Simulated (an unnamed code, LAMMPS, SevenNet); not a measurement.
# How well does each level of theory give the lattice constant a of spinel MgAl2O4?

Reference value: 8.074 Å (measured, 0 K, fit to 77–300 K taken to 0 K; as tabulated in Grimes and Al-Ajaj (1992), doi:10.1088/0953-8984/4/30/004).

```
level (code)                                 value (Å)  difference (%)
-------------------------------------------  ---------  --------------
ionic model pedone2006 (rigid ions, LAMMPS)      8.072           -0.02
SevenNet-l3i5                                    8.171           +1.20
LDA (unnamed code)                                     8.023           -0.63
PBE (unnamed code)                                     8.169           +1.18
rVV10 (unnamed code)                                   8.175           +1.25
r²SCAN (unnamed code)                                  8.084           +0.12
HSE06 (unnamed code)                                   8.077           +0.04
```

Leaving aside ionic model pedone2006 (such potentials are often fitted to it): Once the reference is moved by up to 0.33 % (a margin picked here for doubts on the reference and the settings, and for temperature and zero-point motion) and values within 0.10 % count as equal, the nearest can be HSE06 (+0.04 %), r²SCAN (+0.12 %) or LDA (-0.63 %). Within 2 %: SevenNet-l3i5, LDA, PBE, rVV10, r²SCAN, HSE06.

The measured value isn't corrected to a static lattice, so vibrations enter the comparison. A static lattice is as a rule a little smaller than the measured one.  Cutoffs and k meshes differ between the levels. The unnamed code's density-functional and Hartree–Fock values are scalar-relativistic unless marked +SOC, with PAW data made under PBE.

Empirical potentials (ionic model pedone2006) are fitted to chosen data: where that held the value shown, agreement is built in, and what lay outside the fit can be far off. Machine-learned potentials (SevenNet-l3i5) are trained on DFT data: a solid inside that data is no test of them.

Differences are worked out from the printed values.

The unnamed code is a program for electronic structure.
